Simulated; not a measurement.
A self-consistent single point of NaAu2 (R3m, 6 atoms in the cell) with the unnamed code.

Method: PBEsol, default PAW files made with PBE (plane waves; the unnamed code).

The change in words: lattice scaled by 0.98; kpoints.mp_grid.grid: 7 7 7 → 10 10 10; scf.occupations.width: 0.1 eV → 0.05 eV. Reference geometry:
```xyz
6
Lattice="0.0000 3.9329 3.9329 3.9329 0.0000 3.9329 3.9329 3.9329 0.0000" Properties=species:S:1:pos:R:3 pbc="T T T"
Na     5.9282     5.9282     5.9282
Na     3.9329     3.9329     3.9329
Au     2.9497     0.9832     2.9497
Au     0.9832     0.9832     0.9832
Au     0.9832     2.9497     2.9497
Au     2.9497     2.9497     0.9832
```

Reference input (self-consistent single point, DFT, PBEsol, plane waves, default PAW files made with PBE): basis.ecutwfc = 420 eV; kpoints.mp_grid.grid = 7 7 7; hamiltonian.xc = pbesol; hamiltonian.pseudopotentials = {kind: paw} (the program's default PAW files); scf.occupations.method = fermi_dirac; scf.occupations.width = 0.1 eV. This run's input differs from it in these lines:

Unnamed-code input:
```diff
@@ -3,5 +3,5 @@
   lattice:
-    - [0.000000, 3.932878, 3.932878]
-    - [3.932878, 0.000000, 3.932878]
-    - [3.932878, 3.932878, 0.000000]
+    - [0.000000, 3.854220, 3.854220]
+    - [3.854220, 0.000000, 3.854220]
+    - [3.854220, 3.854220, 0.000000]
   atoms:
@@ -16,3 +16,3 @@
 kpoints:
-  mp_grid: { grid: [7, 7, 7] }
+  mp_grid: { grid: [10, 10, 10] }
 hamiltonian:
@@ -21,3 +21,3 @@
 scf:
-  occupations: { method: fermi_dirac, width: 0.1 }
+  occupations: { method: fermi_dirac, width: 0.05 }
 output:
```

Log, with long lists cut:

```
SCF iter   1: F=—  HF=-54982.003230 eV  |F-HF|=—  |Δ(HF+E_count)|=         —  Δρ=3.94e-3  dr2=1.49e-2  ethr=1.77e-3  ⟨swp⟩=6.0  Hψ=23216  notcnv=0  defer=121
all-band conjugate gradients solve this SCF's bands
preconditioner: auto → LDOS
SCF iter   2: F=—  HF=-54982.004626 eV  |F-HF|=—  |Δ(HF+E_count)|=   1.40e-3  Δρ=3.36e-3  dr2=1.04e-2  ethr=1.58e-5  ⟨swp⟩=2.1  Hψ=13193  notcnv=0  defer=359
SCF iter   3: F=—  HF=-54982.000890 eV  |F-HF|=—  |Δ(HF+E_count)|=   3.74e-3  Δρ=3.69e-4  dr2=1.59e-4  ethr=1.11e-5  ⟨swp⟩=2.0  Hψ=9836  notcnv=0  defer=359
SCF iter   4: F=—  HF=-54982.000859 eV  |F-HF|=—  |Δ(HF+E_count)|=   3.14e-5  Δρ=9.16e-5  dr2=4.51e-6  ethr=1.69e-7  ⟨swp⟩=2.0  Hψ=11225  notcnv=0  defer=359
SCF iter   5: F=—  HF=-54982.000910 eV  |F-HF|=—  |Δ(HF+E_count)|=   5.16e-5  Δρ=2.14e-5  dr2=3.19e-7  ethr=4.80e-9  ⟨swp⟩=2.6  Hψ=11606  notcnv=0  defer=359
SCF iter   6: F=-54982.000910 eV  HF=-54982.000910 eV  |F-HF|=8.04e-9  |Δ(HF+E_count)|=   1.06e-7  Δρ=3.26e-6  dr2=1.38e-8  ethr=1.06e-10  ⟨swp⟩=9.6  Hψ=28141  notcnv=0
SCF 1 converged in 6 iterations: F = -54982.000910 eV  dr2 = 1.38e-8
Free energy (F): -54982.000910 eV
Internal energy: -54981.984741 eV  (E = F + TS)
E sigma→0 (E₀):  -54981.992826 eV
Entropy (-TS):   -0.016170 eV (-2.695 meV/atom)
Fermi energy:    13.572820 eV
--- Forces (eV/Å), atoms counted from 1 ---
  atom   1  Na    -0.05767895    -0.05767895    -0.05767895
  atom   2  Na     0.01368039     0.01368039     0.01368039
  atom   3  Au     0.01081636     0.02382401     0.01081636
  atom   4  Au    -0.00151066    -0.00151066    -0.00151066
  atom   5  Au     0.02382401     0.01081636     0.01081636
  atom   6  Au     0.01081636     0.01081636     0.02382401
--- Stress (GPa, compression-positive) ---
        3.475293       0.008398       0.008398
        0.008398       3.475293       0.008398
        0.008398       0.008398       3.475293
  P = ⅓ Tr σ = 3.4753 GPa (34.753 kbar)
  The stress holds the Pulay correction. Without it, at fixed plane waves, as pw.x and ABINIT print it: P = 3.4437 GPa
```

The run converged in 6 iterations. Against the reference run the free energy goes up by 14.3 meV/atom, the pressure goes from -2.10 to 3.48 GPa and the largest force goes from 0.081 to 0.100 eV/Å.

The starting cell comes from a database of computed structures (which also holds hypothetical and non-ambient phases and stackings), without a prior relaxation at this level. Its lattice was rescaled by up to half a per cent. One atom was moved a little off its site on purpose. For this run, on top of that: lattice scaled by 0.98. Spin-orbit coupling is off. With a pressure of about 3 GPa the cell is away from its equilibrium volume at this level. The unnamed code's pressure includes its estimate of the finite-basis (Pulay) stress.

Cost on one core of a shared machine: roughly 60 s.
